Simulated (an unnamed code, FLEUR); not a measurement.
A FLEUR input for a self-consistent single point of SrCu2Ge2 (I4/mmm, 5 atoms in the cell) (DFT, PBEsol, all-electron FLAPW (FLEUR), scalar-relativistic valence):

Input of the input generator:

```
Sr(CuGe)2 crystal
&input film=f /
-3.9885239888 3.9885239888 9.6207204224
3.9885239888 -3.9885239888 9.6207204224
3.9885239888 3.9885239888 -9.6207204224
1.0
1.0 1.0 1.0

5
38 0.0000000000 0.0000000000 0.0000000000
29 0.2500000000 0.7500000000 0.5000000000
29 0.7500000000 0.2500000000 0.5000000000
32 0.6269800000 0.6269800000 0.0000000000
32 0.3730200000 0.3730200000 0.0000000000

&comp jspins=1 /
&exco xctyp='PBEs' /
&kpt div1=7 div2=7 div3=7 /
&end /
```

```xml
<?xml version="1.0" encoding="UTF-8" standalone="no"?>
<fleurInput fleurInputVersion="0.39">
   <comment>
      Sr(CuGe)2 crystal                                                                                   
   </comment>
   <calculationSetup>
      <cutoffs Kmax="3.8" Gmax="15.2" GmaxXC="15.2" numbands="0"/>
      <scfLoop itmax="60" minDistance="0.00001" maxIterBroyd="99" imix="Anderson" alpha="0.05" precondParam="0.0" spinf="2.0"/>
      <coreElectrons ctail="T" frcor="F" kcrel="0" coretail_lmax="0"/>
      <xcFunctional name="PBEs" relativisticCorrections="F"/>
      <magnetism jspins="1"/>
      <soc l_soc="F" theta="0.0" phi="0.0" spav="F"/>
      <expertModes spex="0" secvar="F"/>
      <geometryOptimization l_f="T" forcealpha="1.0" forcemix="BFGS" epsdisp="0.00001" epsforce="0.00001"/>
      <ldaU l_linMix="F" mixParam="0.05" spinf="1.0"/>
   </calculationSetup>
   <cell>
      <bzIntegration valenceElectrons="60.0" mode="hist" fermiSmearingEnergy="0.00499791">
         <kPointListSelection listName="default-1"/>
         <!-- k-points included here -->
         <xi:include xmlns:xi="http://www.w3.org/2001/XInclude" href="kpts.xml"> </xi:include>
      </bzIntegration>
      <!-- symmetry operations included here -->
      <xi:include xmlns:xi="http://www.w3.org/2001/XInclude" href="sym.xml"> </xi:include>
      <bulkLattice scale="1.0">
         <bravaisMatrix>
            <row-1>   -3.9885239887999999     3.9885239887999999     9.6207204223999998</row-1>
            <row-2>    3.9885239887999999    -3.9885239887999999     9.6207204223999998</row-2>
            <row-3>    3.9885239887999999     3.9885239887999999    -9.6207204223999998</row-3>
         </bravaisMatrix>
      </bulkLattice>
   </cell>
   <atomSpecies>
      <species name="Strontium (Sr)" element="Sr" atomicNumber="38">
         <mtSphere radius="2.63" gridPoints="925" logIncrement="0.014"/>
         <atomicCutoffs lmax="10" lnonsphr="8"/>
         <electronConfig flipSpins="F">
            <coreConfig>(1s1/2) (2s1/2) (2p1/2) (2p3/2) (3s1/2) (3p1/2) (3p3/2) (3d3/2) (3d5/2)</coreConfig>
            <valenceConfig>(4s1/2) (4p1/2) (4p3/2) (5s1/2)</valenceConfig>
         </electronConfig>
         <energyParameters s="5" p="5" d="4" f="4"/>
         <lo type="SCLO" l="0" n="4" eDeriv="0"/>
         <lo type="SCLO" l="1" n="4" eDeriv="0"/>
      </species>
      <species name="Copper (Cu)" element="Cu" atomicNumber="29">
         <mtSphere radius="2.17" gridPoints="763" logIncrement="0.016"/>
         <atomicCutoffs lmax="8" lnonsphr="6"/>
         <electronConfig flipSpins="F">
            <coreConfig>(1s1/2) (2s1/2) (2p1/2) (2p3/2) (3s1/2) (3p1/2) (3p3/2)</coreConfig>
            <valenceConfig>(4s1/2) (3d3/2) (3d5/2)</valenceConfig>
            <stateOccupation state="(4s1/2)" spinUp="0.5" spinDown="0.5"/>
         </electronConfig>
         <energyParameters s="4" p="4" d="3" f="4"/>
         <lo type="HELO" l="2" n="4" eDeriv="0"/>
      </species>
      <species name="Germanium (Ge)" element="Ge" atomicNumber="32">
         <mtSphere radius="2.17" gridPoints="763" logIncrement="0.016"/>
         <atomicCutoffs lmax="8" lnonsphr="6"/>
         <electronConfig flipSpins="F">
            <coreConfig>(1s1/2) (2s1/2) (2p1/2) (2p3/2) (3s1/2) (3p1/2) (3p3/2)</coreConfig>
            <valenceConfig>(4s1/2) (3d3/2) (3d5/2) (4p1/2) (4p3/2)</valenceConfig>
            <stateOccupation state="(4p1/2)" spinUp="0.3333333333333" spinDown="0.3333333333333"/>
            <stateOccupation state="(4p3/2)" spinUp="0.6666666666667" spinDown="0.6666666666667"/>
         </electronConfig>
         <energyParameters s="4" p="4" d="3" f="4"/>
         <lo type="HELO" l="2" n="4" eDeriv="0"/>
      </species>
   </atomSpecies>
   <atomGroups>
      <atomGroup species="Strontium (Sr)">
         <relPos label="                   1">.0000000000 .0000000000 .0000000000</relPos>
         <force calculate="T" relaxXYZ="TTT"/>
      </atomGroup>
      <atomGroup species="Copper (Cu)">
         <relPos label="                   2">1.000/4.000 -1.000/4.000 1.000/2.000</relPos>
         <relPos label="                   3">-1.000/4.000 1.000/4.000 1.000/2.000</relPos>
         <force calculate="T" relaxXYZ="TTT"/>
      </atomGroup>
      <atomGroup species="Germanium (Ge)">
         <relPos label="                   4">-.3730200000 -.3730200000 .0000000000</relPos>
         <relPos label="                   5">.3730200000 .3730200000 .0000000000</relPos>
         <force calculate="T" relaxXYZ="TTT"/>
      </atomGroup>
   </atomGroups>
   <output dos="F" band="F" slice="F">
      <checks vchk="F" cdinf="F"/>
      <bandDOS minEnergy="-.5*Htr" maxEnergy="0.5*Htr" sigma="0.015" storeEVData="T"/>
      <vacuumDOS vacdos="F" integ="F" star="F" nstars="0" locx1="0.0" locy1="0.0" locx2="0.0" locy2="0.0" nstm="0" tworkf="0.0"/>
      <unfoldingBand unfoldBand="F" supercellX="1" supercellY="1" supercellZ="1"/>
      <plotting iplot="0" polar="F">
         <plot TwoD="T" vec1="  1.0  0.0  0.0" vec2="  0.0  1.0  0.0" vec3="  0.0  0.0  1.0" zero="  0.0  0.0  0.0" file="plot"/>
      </plotting>
      <chargeDensitySlicing numkpt="0" minEigenval="0.0" maxEigenval="0.0" nnne="0" pallst="F"/>
      <specialOutput eonly="F"/>
      <magneticCircularDichroism mcd="F" energyLo="-10.0" energyUp="0.0"/>
   </output>
  <!-- We include the file relax.xml here to enable relaxations (see documentation) -->
  <xi:include xmlns:xi="http://www.w3.org/2001/XInclude" href="relax.xml"> <xi:fallback/> </xi:include>
</fleurInput>
```

Give the unnamed-code input for the same structure, mesh, smearing and functional.

This is the input that was run; spellings and numerical settings could be chosen otherwise.

Unnamed-code input:
```yaml
# Sr(CuGe)2
crystal:
  lattice:
    - [-2.110636, 2.110636, 5.091066]
    - [2.110636, -2.110636, 5.091066]
    - [2.110636, 2.110636, -5.091066]
  atoms:
    - { symbol: Sr, position: [0.000000, 0.000000, 0.000000] }
    - { symbol: Cu, position: [0.250000, 0.750000, 0.500000] }
    - { symbol: Cu, position: [0.750000, 0.250000, 0.500000] }
    - { symbol: Ge, position: [0.626980, 0.626980, 0.000000] }
    - { symbol: Ge, position: [0.373020, 0.373020, 0.000000] }
basis:
  ecutwfc: 420.0 eV
kpoints:
  mp_grid:
    grid: [7, 7, 7]
hamiltonian:
  xc: pbesol
  pseudopotentials:
    paw: { folder: ./paw }
    kind: paw
scf:
  occupations:
    method: fermi_dirac
    width: 0.136 eV
output:
  forces: true
  eigenvalues: true
  stress: true
```

Basis settings and potentials, where a program has them, do not carry over. This input uses DFT, PBEsol, plane waves, PAW files made with PBE.

The starting cell comes from a database of computed structures (which also holds hypothetical and non-ambient phases and stackings), without a prior relaxation at this level. Its lattice was rescaled by a random factor within 2.5 % of one. For this run, on top of that: lattice scaled by 0.98.
